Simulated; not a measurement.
# AlP: thickness series

Start from AlP in the zinc blende structure (space group F-43m, No. 216).

```xyz
2
Lattice="0.0000 2.7539 2.7539 2.7539 0.0000 2.7539 2.7539 2.7539 0.0000" Properties=species:S:1:pos:R:3 pbc="T T T"
P      1.3769     1.3769     1.3769
Al     0.0000     0.0000     0.0000
```

Cartesian axes are those of the cell as printed.

Free-standing slabs (2 atom(s) a layer) normal to [110] with 15 Å of vacuum; in-plane cell held at bulk, atoms relaxed. Mirror symmetry holds the single layer flat, as separate zigzag Al–P chains, and keeps the middle layer of the other odd slabs flat.

Computed with PBE/PAW, scalar-relativistic without spin-orbit coupling.

Computed cases, in order: 1 layer; 2 layers; 3 layers; 4 layers; 5 layers; 6 layers; 7 layers.

Question: Between which two neighbouring cases does the gap turn between direct and indirect?

Answer: Between 1 layer (0.38 eV, direct at U) and 2 layers (2.30 eV, indirect, Z–U (30 % along) → Γ–X (90 % along)). The whole series: 1 layer: 0.38 eV, direct at U; 2 layers: 2.30 eV, indirect, Z–U (30 % along) → Γ–X (90 % along); 3 layers: 0.44 eV, indirect, Z → X; 4 layers: 1.44 eV, indirect, Γ → k = (0.444, 0, 0) in the run's primitive reciprocal basis; 5 layers: 1.06 eV, indirect, Γ → X; 6 layers: 1.29 eV, indirect, Γ → X; 7 layers: 1.10 eV, indirect, Γ → X.

Whether these cells are dynamically stable was not tested. k-point labels follow each cell's own Brillouin zone.
